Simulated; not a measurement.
Consider the following.

Host crystal: corundum, with a band gap (PBE, scalar-relativistic without spin-orbit coupling).

End structure of F on the 1x1 (0001) surface of corundum (cut with top plane Al), one in a 1x1 cell, started at the site 'hollow Al-O-O-O over O at depth 2.3 Å #2':

```xyz
21
Lattice="4.8088 0.0000 0.0000 -2.4044 4.1645 0.0000 0.0000 0.0000 27.5000" Properties=species:S:1:pos:R:3 pbc="T T T"
Al     2.4044     1.3882    10.3794
O      1.5165     2.8397    10.4714
O     -0.8131     4.0580    10.4714
O     -0.7034     1.4313    10.4714
Al     0.0000     0.0000    11.3378
Al     0.0000     2.7763    11.6260
O      0.7586     1.2920    12.6382
O     -1.6648     2.8615    12.6382
O      3.3105     0.0110    12.6382
Al     2.4045     1.3884    13.5360
Al     0.0000    -0.0001    13.9927
O      3.8881     1.3932    14.8385
O      1.6563     2.6694    14.8391
O      1.6675     0.0973    14.8391
Al    -0.0010     2.7728    15.8613
Al     2.4052     1.3819    16.1616
O      0.7796     4.1093    16.9751
O      0.7676     1.4241    16.9701
O     -1.5516     2.7779    16.9732
Al    -0.0013    -0.0053    17.7564
F      0.0066    -0.0012    19.4047
```

Set-up: 21 atoms, 6.7 Å thick at the start under the adsorbate (thin: gaps and levels are the slab's own); mesh 6x6x1; 0.01 eV smearing; dipole correction on; 9 atoms held, the rest relaxed; no symmetry held; spin-polarised, ending with about 1.0 μB a cell, a value that depends on the mesh; orders that need a larger cell were not tried, no spin-orbit, no U, no dispersion correction. The slab shows no gap over 0.04 eV on its mesh. At the end it is bonded to Al. In PBE it is, or lies within 0.03 eV of, the lowest of the starts that converged.

A negative adsorption energy means that the adsorbate is more stable on the surface than in its reference.

Task: What work function of the top face does PBE give?

Result: 9.93 eV

Task: Estimate the adsorption energy against ½ F2(g) that PBE returns for this input.

Result: -2.24 eV

Task: What is the computed change of the step from the bottom to the top vacuum level, against the clean slab (PBE)?

Result: 3.70 eV
